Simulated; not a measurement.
This concerns the energy of configuration A over configuration B. The value is E(A) − E(B).

Cell A: a sheet of composition Al16RuO24 laid out as a (0001) plane of Al2O3 (corundum, R-3c), 41 atoms, hexagonal cell of 9.62 Å (80.1 Å²), symmetry P1 within 0.02 Å, 4.5 Å thick under 17 Å of vacuum, in-plane vectors held at the crystal's; planes from bottom to top: Al16O23 | RuO, its two faces unlike (dipole correction applied); added, foreign or displaced atoms, above the top plane and within the planes: Al bound to 3 O at 1.70–1.71 Å; Al2O2 bound through Al to 3 O at 1.70–2.00 Å; Al bound to 3 O at 1.74–1.76 Å; Al bound to 6 O at 1.83–1.99 Å; Al bound to 3 O at 1.71–1.76 Å; RuO bound through Ru to 1 O at 2.03 Å; a model cell; spin state with PBE: net moment 0.0 μB a cell, k-point mesh 3×3×1.
```yaml
crystal:
  lattice:
    - [9.61749, 0.00000, 0.00000]
    - [-4.80874, 8.32899, 0.00000]
    - [0.00000, 0.00000, 21.53476]
  atoms:
    - { symbol: Al, position: [0.33736, 0.16636, 0.39284] }
    - { symbol: Al, position: [0.16718, 0.33598, 0.48032] }
    - { symbol: Al, position: [0.33534, 0.15990, 0.52446] }
    - { symbol: Al, position: [0.00933, 0.00800, 0.45713] }
    - { symbol: O, position: [0.32890, 0.98600, 0.40215] }
    - { symbol: O, position: [0.04302, 0.35878, 0.41909] }
    - { symbol: O, position: [0.18190, 0.18684, 0.41927] }
    - { symbol: O, position: [0.34614, 0.34410, 0.52016] }
    - { symbol: O, position: [0.14365, 0.48739, 0.52809] }
    - { symbol: O, position: [0.00387, 0.15242, 0.51323] }
    - { symbol: Al, position: [0.33038, 0.69506, 0.41194] }
    - { symbol: Al, position: [0.16045, 0.82818, 0.45787] }
    - { symbol: Al, position: [0.33617, 0.65359, 0.53409] }
    - { symbol: Al, position: [0.00008, 0.49466, 0.46864] }
    - { symbol: O, position: [0.37610, 0.56692, 0.45660] }
    - { symbol: O, position: [0.00929, 0.84716, 0.40946] }
    - { symbol: O, position: [0.13775, 0.65684, 0.40915] }
    - { symbol: O, position: [0.34238, 0.81493, 0.48965] }
    - { symbol: O, position: [0.16189, 0.98306, 0.51060] }
    - { symbol: O, position: [0.99510, 0.66478, 0.51005] }
    - { symbol: Al, position: [0.85254, 0.19430, 0.40868] }
    - { symbol: Al, position: [0.67010, 0.32318, 0.45918] }
    - { symbol: Al, position: [0.81202, 0.11520, 0.53709] }
    - { symbol: Al, position: [0.50555, 0.00181, 0.44392] }
    - { symbol: O, position: [0.86342, 0.01889, 0.39744] }
    - { symbol: O, position: [0.50853, 0.34401, 0.40831] }
    - { symbol: O, position: [0.66227, 0.17284, 0.39994] }
    - { symbol: O, position: [0.82449, 0.29825, 0.50546] }
    - { symbol: O, position: [0.66899, 0.49394, 0.50831] }
    - { symbol: O, position: [0.50366, 0.15269, 0.50297] }
    - { symbol: Al, position: [0.84183, 0.65834, 0.41113] }
    - { symbol: Al, position: [0.68364, 0.85321, 0.42610] }
    - { symbol: Al, position: [0.82922, 0.66976, 0.54385] }
    - { symbol: Al, position: [0.51318, 0.49125, 0.46118] }
    - { symbol: O, position: [0.83578, 0.47772, 0.41346] }
    - { symbol: O, position: [0.51346, 0.84395, 0.38611] }
    - { symbol: O, position: [0.66053, 0.66059, 0.40714] }
    - { symbol: O, position: [0.82535, 0.83585, 0.50107] }
    - { symbol: O, position: [0.65769, 0.97705, 0.48573] }
    - { symbol: O, position: [0.47790, 0.70780, 0.59315] }
    - { symbol: Ru, position: [0.69662, 0.81842, 0.57846] }
```

Cell B: a sheet of composition Al16RuO24 laid out as a (0001) plane of Al2O3 (corundum, R-3c), 41 atoms, hexagonal cell of 9.62 Å (80.1 Å²), symmetry P3 within 0.02 Å, 4.0 Å thick under 17 Å of vacuum, in-plane vectors held at the crystal's; planes from bottom to top: Al4O12 | Al8 | Al4O12 | Ru, its two faces unlike (dipole correction applied); added, foreign or displaced atoms, above the top plane and within the planes: three times Al bound to 3 O at 1.70–1.72 Å; Al bound to 6 O at 1.91 Å; Al bound to 3 O at 1.71 Å; Ru bound to 3 O at 2.24 Å; a model cell; spin state with PBE: net moment 2.0 μB a cell, k-point mesh 3×3×1.
```
CELL_PARAMETERS angstrom
      9.61749     0.00000     0.00000
     -4.80874     8.32899     0.00000
      0.00000     0.00000    20.53813
ATOMIC_POSITIONS crystal
  Al 0.32986 0.15618 0.42054
  Al 0.16468 0.33600 0.48029
  Al 0.34236 0.17966 0.56149
  Al 0.00473 0.00339 0.48690
  O  0.33217 0.98293 0.43535
  O  0.00482 0.34272 0.43124
  O  0.15961 0.16777 0.43251
  O  0.34225 0.34905 0.52870
  O  0.16137 0.49291 0.53430
  O  0.01161 0.17074 0.53752
  Al 0.32632 0.67014 0.42054
  Al 0.16667 0.83333 0.49159
  Al 0.33730 0.65764 0.56149
  Al 0.99661 0.50134 0.48690
  O  0.32800 0.49223 0.42308
  O  0.01707 0.84923 0.43535
  O  0.15077 0.66783 0.43535
  O  0.33470 0.83240 0.54124
  O  0.16760 0.00230 0.54124
  O  0.99770 0.66530 0.54124
  Al 0.83333 0.16667 0.41428
  Al 0.66400 0.32868 0.48029
  Al 0.83333 0.16667 0.55055
  Al 0.49866 0.99527 0.48690
  O  0.83789 0.99518 0.43124
  O  0.50777 0.33577 0.42308
  O  0.65728 0.16211 0.43124
  O  0.82926 0.34087 0.53752
  O  0.65095 0.49321 0.52870
  O  0.50709 0.16846 0.53430
  Al 0.84382 0.67368 0.42054
  Al 0.67132 0.83532 0.48029
  Al 0.82034 0.66270 0.56149
  Al 0.50000 0.50000 0.46529
  O  0.83223 0.49184 0.43251
  O  0.50816 0.84039 0.43251
  O  0.66423 0.67200 0.42308
  O  0.83154 0.83863 0.53430
  O  0.65913 0.98839 0.53752
  O  0.50679 0.65775 0.52870
  Ru 0.50000 0.50000 0.61023
```

Plane-wave PAW calculations with the program, its default PAW set, cutoff 420 eV, 500 eV for r2SCAN. The structures are at rest with PBE, within the held lattices; other levels are single points on them. Neutral cells; Fermi-Dirac smearing of at most 0.05 eV in the solids, energies taken to zero width. The lattices are those relaxed with PBE or held as stated, so at other levels the solids can be strained, which adds to the spread. Larger cells are relaxed from a start prepared with the learned potential CHGNet, on a coarser mesh till forces fall under 0.03 eV/Å, which some starts already meet. A dispersion term (D3(BJ), or D4 for r2SCAN) was computed beside these levels and is taken off wherever the name lacks it. The PAW files were made for PBE and serve at the other functionals too. Space groups of crystals are read within 0.01 Å. Static lattices, no vibrational contributions. No structure search was made; lower ones may exist. No Hubbard U is applied. No search over spin orders was made beyond those shown. No correction for cell size.

What value does PBE give?

-0.33 eV for A less B, so A lies lower.

List the value at the remaining levels and say how far they part.


```json
[
 {"Functional": "r2SCAN", "value (eV)": "0.18", "less PBE": "0.51"}
]
```

The levels shown span 0.51 eV, from PBE (-0.33) to r2SCAN (0.18). They disagree on the sign.
